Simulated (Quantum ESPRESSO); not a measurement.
Variants of one calculation on ZrSiO₄ (I4_1/amd, 12 atoms in the cell)

```
ZrSiO4
1.0
    3.32779    -3.32779     3.01385
    3.32779     3.32779     3.01385
   -3.32779    -3.32779     3.01385
Zr Si O
2 2 8
Cartesian
  0.00000   0.00000   0.00000
 -3.32779   0.00000   1.50693
  0.00000   0.00000   3.01385
  0.00000   3.32779   1.50693
 -2.10303   3.32779  -1.08077
  0.00000   4.55256   0.42616
 -1.22476   0.00000   1.93308
  0.00000   2.10303   0.42616
 -1.22476   3.32779   2.58769
  0.00000   1.22476   4.09462
  1.22476   3.32779   2.58769
 -3.32779   2.10303   1.08077
```

Base run A: PBE, PseudoDojo standard norm-conserving (PBE) pseudopotentials (Quantum ESPRESSO 7.5), self-consistent single point.

Its settings: ecutwfc = 85 Ry; occupations = smearing; smearing = gauss; degauss = 0.0036749 Ry; potentials = {Zr: Zr.upf, Si: Si.upf, O: O.upf}; K_POINTS = automatic 4 4 4 1 1 1; conv_thr = 1e-09 Ry; mixing_beta = 0.3.

The starting cell comes from a database of computed structures (which also holds hypothetical and non-ambient phases and stackings), without a prior relaxation at this level. Its lattice was rescaled by a random factor within 2.5 % of one. The shifted mesh does not hold Γ, so a gap read on it misses any band edge there.

ΔF is the free energy per atom less that of run A. A dash stands where there is no value to compare (another energy zero or no entropy term, no result, no spin, no clean gap, or a mesh too coarse for one). Absolute energies have different zeros for different potentials, functionals, Hubbard and dispersion terms and are not compared across them.

Run A gave: pressure (GPa) 0.75; largest force (eV/Å) 0.132; gap on the mesh (eV) 4.663; k-points 11.

Runs:
- B: K_POINTS: automatic 4 4 4 1 1 1 → automatic 2 2 2 0 0 0
- C: lattice scaled by 0.97; ecutwfc: 85 Ry → 51 Ry
- D: HUBBARD: default → atomic; U Zr-4d 7 eV [PBE+U]
- E: ecutwfc: 85 Ry → 98 Ry
- F: input_dft: default → rvv10 [rVV10]
- G: conv_thr: 1e-09 Ry → 7.3e-07 Ry
- H: mixing_beta: 0.3 → 0.6
- I: conv_thr: 1e-09 Ry → 1e-13 Ry

What does run F change against A?

The pressure goes from 0.75 to 2.99 GPa, the largest force goes from 0.132 to 0.188 eV/Å and the gap on the mesh goes from 4.663 to 4.650 eV.

What does run C change against A?

The free energy goes up by 441 meV/atom, the pressure goes from 0.75 to -3.63 GPa, the largest force goes from 0.132 to 0.997 eV/Å and the gap on the mesh goes from 4.663 to 5.123 eV. Two changes are mixed here. Compression alone would raise the pressure; it falls because 51 Ry is too low a cutoff for these potentials, which adds a spurious negative (Pulay) stress. The energy rise likewise holds basis error as well as the cost of compression.

What does run B change against A?

The free energy rises by 2.9 meV/atom, the pressure hardly changes (0.75 to 0.78 GPa), the largest force goes from 0.132 to 0.119 eV/Å and the gap on the mesh hardly changes (4.663 to 4.662 eV).

| run | ΔF (meV/atom) | pressure (GPa) | largest force (eV/Å) | gap on the mesh (eV) | k-points |
|---|---|---|---|---|---|
| A | 0.00 | 0.75 | 0.132 | 4.663 | 11 |
| B | 2.9 | 0.78 | 0.119 | 4.662 | 4 |
| C | 440.8 | -3.63 | 0.997 | 5.123 | 11 |
| D | – | 5.17 | 0.273 | 5.318 | 11 |
| E | -0.11 | 0.77 | 0.132 | 4.663 | 11 |
| F | – | 2.99 | 0.188 | 4.650 | 11 |
| G | 0.00 | 0.77 | 0.132 | 4.663 | 11 |
| H | 0.00 | 0.75 | 0.132 | 4.663 | 11 |
| I | 0.00 | 0.75 | 0.132 | 4.663 | 11 |
